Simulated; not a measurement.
```xyz
32
Lattice="19.0000 0.0000 0.0000 0.0000 18.0000 0.0000 0.0000 0.0000 9.9701" Properties=species:S:1:pos:R:3 pbc="T T T"
Ga     7.0263     9.0000     3.2049
As     7.2478     9.0000     5.7384
Ga     8.2801     6.9119     6.5429
As     8.3912     7.1043     9.0742
Ga     8.2801    11.0881     6.5429
As     8.3912    10.8957     9.0742
Ga     9.4856     9.0000     0.3245
As     9.4860     9.0000     2.7252
Ga    10.7158     6.8700     3.2049
As    10.6048     7.0618     5.7384
Ga    10.7158    11.1300     3.2049
As    10.6048    10.9382     5.7384
Ga    11.8970     9.0000     6.5429
As    11.6746     9.0000     9.0742
H      6.4035     7.6198     2.8052
H      6.4035    10.3802     2.8052
H      5.8563     9.0000     6.3603
H      7.5175     5.5906     6.2120
H      7.0033     6.9684     9.6770
H      8.9675     5.8344     9.6771
H      7.5175    12.4094     6.2120
H      7.0033    11.0316     9.6770
H      8.9675    12.1656     9.6771
H      9.8324     5.6403     2.8052
H     12.2226     7.0205     2.8055
H     11.3006     5.8568     6.3605
H      9.8324    12.3597     2.8052
H     12.2226    10.9795     2.8055
H     11.3006    12.1432     6.3605
H     13.4226     9.0000     6.2121
H     12.4863     7.8660     9.6771
H     12.4863    10.1340     9.6771
```

Method: PBE (plane waves to 420 eV, PAW). Mesh 1×1×4. No spin polarisation. One-dimensional cell, images about 11 Å apart. An idealised model, cut from the bulk lattice. Only distortions within the start's symmetry and period were free. Values not marked SOC lack spin–orbit coupling.

### Question
Tabulate the two highest filled and two lowest empty levels along the axis, from the valence top.

### Answer
```
k (2π/c)  v2 (eV)  v1 (eV)  c1 (eV)  c2 (eV)
--------  -------  -------  -------  -------
0.000       -0.21     0.00     3.35     3.79
0.042       -0.21    -0.01     3.34     3.76
0.083       -0.21    -0.02     3.34     3.71
0.125       -0.21    -0.05     3.33     3.67
0.167       -0.21    -0.09     3.31     3.63
0.208       -0.21    -0.14     3.30     3.60
0.250       -0.20    -0.20     3.29     3.58
0.292       -0.20    -0.20     3.28     3.57
0.333       -0.20    -0.20     3.27     3.56
0.375       -0.19    -0.19     3.27     3.56
0.417       -0.19    -0.19     3.27     3.56
0.458       -0.19    -0.19     3.27     3.56
0.500       -0.19    -0.19     3.27     3.56
```
